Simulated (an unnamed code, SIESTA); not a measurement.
# Code comparison for CdCo2N2 (C2/m, 5 atoms in the cell)

Self-consistent single point in the non-magnetic state (all moments zero in both codes; no magnetic order on Co was tried here).

```xyz
5
Lattice="2.6551 -1.5321 0.0000 2.6551 1.5321 0.0000 -1.9131 0.0000 8.2997" Properties=species:S:1:pos:R:3 pbc="T T T"
Cd     1.6986     0.0000     4.1499
Co     1.7714     0.0000     0.8568
Co     1.6258     0.0000     7.4429
N     -0.1441     0.0000     7.0346
N      3.5412     0.0000     1.2651
```

Shared settings, as the unnamed code writes them: kpoints.mp_grid.grid = 10 10 3; magnetization.spin_orbit = true; scf.occupations.method = fermi_dirac; scf.occupations.width = 0.1 eV. Potentials and cutoffs stand in the table.

```
code                                                                                                                                                               model  pressure (GPa)  largest force (eV/Å)       cutoff
------  ----------------------------------------------------------------------------------------------------------------------------------------------------------------  --------------  --------------------  -----------
SIESTA  GGA PBEsol with spin-orbit coupling, numerical atomic orbitals DZP, PseudoDojo PBEsol fully relativistic norm-conserving potentials (rewritten from UPF to PSML)               –                 0.208  grid 400 Ry
unnamed                                                                                                         PBEsol with spin-orbit coupling, PAW files made with PBE           -7.40                 0.359      default
```

Size of the force on each atom (eV/Å): Sizes of forces hide their directions: on Co the two codes agree in direction, on N they point in nearly opposite ones.

```
code      Cd1    Co2    Co3     N4     N5
------  -----  -----  -----  -----  -----
SIESTA  0.000  0.208  0.208  0.040  0.040
unnamed  0.000  0.121  0.121  0.359  0.359
```

A dash marks a value that a program does not give, or that is left out as unsure. The unnamed code's pressure is given without the Pulay correction for its finite cutoff; with it, the pressure is -7.14 GPa.

The spread over the programs that give each value: largest force within 0.151 eV/Å.

SIESTA uses small atom-centred bases, whose incompleteness enters pressures, forces and empty levels differently from a plane-wave cutoff.

The starting cell comes from a database of computed structures (which also holds hypothetical and non-ambient phases and stackings), without a prior relaxation at this level.

Keys are those of the unnamed code.
